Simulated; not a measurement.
Here is the system:

End structure of the (100) surface of germanium, 2 pairs of surface atoms bonded, Cl on every dangling bond (bottom of the slab: built like the top, H on every dangling bond, free):

```xyz
44
Lattice="8.1459 0.0000 0.0000 0.0000 8.1459 0.0000 0.0000 0.0000 31.5000" Properties=species:S:1:pos:R:3 pbc="T T T"
Ge     0.0062     7.3739     9.8494
Ge     0.0062     4.8449     9.8494
Ge     4.0667     7.3739     9.8494
Ge     4.0667     4.8449     9.8494
Ge     2.0365     4.1871    11.1271
Ge     2.0365    -0.1141    11.1271
Ge     6.1094     4.1859    11.1016
Ge     6.1094    -0.1129    11.1016
Ge     2.0365     2.0365    12.4582
Ge     2.0365     6.1094    12.6992
Ge     6.1094     2.0365    12.4278
Ge     6.1094     6.1094    12.6669
Ge     4.0897     6.1094    14.0639
Ge     4.0894     2.0365    13.9318
Ge    -0.0168     6.1094    14.0639
Ge    -0.0165     2.0365    13.9318
Ge     4.0729     4.0729    15.4376
Ge     4.0729     0.0000    15.4376
Ge     0.0000     4.0729    15.4376
Ge     0.0000     0.0000    15.4376
Ge     6.1094     0.0199    16.9325
Ge     6.1094     4.0530    16.9325
Ge     2.0365     0.0206    16.8205
Ge     2.0365     4.0524    16.8205
Ge     6.1094     6.1094    18.3956
Ge     6.1094     2.0365    18.4311
Ge     2.0365     6.1094    18.1985
Ge     2.0365     2.0365    18.2369
Ge     0.0813     2.0365    19.7832
Ge     0.0833     6.1094    19.7541
Ge     3.9916     2.0365    19.7832
Ge     3.9896     6.1094    19.7541
Ge     0.7541    -0.0062    21.0360
Ge     0.7541     4.0791    21.0360
Ge     3.3189    -0.0062    21.0360
Ge     3.3189     4.0791    21.0360
H      0.0207     7.9048     8.3861
H      0.0207     4.3140     8.3861
H      4.0523     7.9048     8.3861
H      4.0523     4.3140     8.3861
Cl     0.0168    -0.0191    23.0825
Cl     0.0168     4.0920    23.0825
Cl     4.0561    -0.0191    23.0825
Cl     4.0561     4.0920    23.0825
```

Slab: 44 atoms, 15.2 Å thick at the start with caps and adatoms; k 2x2x1, smearing 0.025 eV, dipole-corrected; single point; on the structure that PBE left under its start's symmetry; no spin, no spin-orbit, no U. It is one candidate, not shown to be the stable structure of the face.

**Question.** Predict the gap of the slab on its k-mesh from HSE06, at the PBE geometry.

**Answer.** 1.34 eV

**Question.** What highest filled level below the top vacuum level does HSE06, at the PBE geometry give?

**Answer.** 6.71 eV
